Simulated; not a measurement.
Consider a (001) superlattice of 6 double layers of GaAs and 6 of InAs (both in the zinc blende type), in-plane lattice that of GaAs strained by -3 %; the cell holds Ga6As12In6.

Values marked by level come from PBE (plane waves to 420 eV, PAW); r2SCAN (plane waves to 500 eV, PAW). Geometries and values that name no level are of the first. No spin–orbit coupling; PBE gaps are too small against experiment. Its k-point mesh 8×8×1, Fermi–Dirac width 0.01 eV.

Predict its period and gap.


```
Quantity                                                                                  Value
-----------------------------------------------------------------------  ----------------------
period                                                                                  38.10 Å
in-plane lattice vector                                                                 3.942 Å
strain of bulk GaAs held on this lattice, in plane and along the normal   -2.97 %, then +2.38 %
strain of bulk InAs held on this lattice, in plane and along the normal  -9.89 %, then +10.02 %
PBE gap of the superlattice over the mesh and listed points off it                under 0.05 eV
r2SCAN gap of the superlattice over the mesh and listed points off it                   0.08 eV
```
